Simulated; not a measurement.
H interstitial started at a bond centre in zinc-blende ZnS (start: bond centre of Zn and S, 2.36 Å; 64-site cell, 2×2×2 shifted sampling). The numbers are results of PBE, PAW (plane waves to 420 eV), not measurements. Total energies of the localised charge states, counted from that of charge +1, and their image corrections (point charge with alignment); the host's valence-band maximum lies at 5.506 eV on the cells' energy zero and its gap is 2.01 eV.

```csv
charge,moment (μB),E − E(first) (eV),correction (eV)
+1,not spin-polarised,0.000,0.189
0,1.0,7.928,0.000
−1,not spin-polarised,14.246,0.152
```

Problem. Derive the transition levels above the valence-band maximum and say which of them are thermodynamic.

Solution. A level is the Fermi energy at which two charges have equal formation energy: ε(q/q′) = [E(q′) + corr(q′) − E(q) − corr(q)] / (q − q′) − E_VBM.
ε(+1/0) = [(7.928 + 0.000) − (0.000 + 0.189)] / 1 − 5.506 = 2.23 eV
ε(0/−1) = [(14.246 + 0.152) − (7.928 + 0.000)] / 1 − 5.506 = 0.96 eV
Charge 0 lies above the lower envelope where its neighbours cross, so the level that counts is ε(+1/−1) = [(14.246 + 0.152) − (0.000 + 0.189)] / 2 − 5.506 = 1.60 eV.
Thermodynamic levels at least 0.1 eV inside the gap: (+1/−1) at 1.60 eV. They hold to tenths of an eV in this cell. Charges with a result: +1, 0, −1. Others weren't obtained, and one of them could lie lower, also by skipping a charge. The geometries come from one start. Flagged in the runs: a strain field that reaches the edge of the cell.
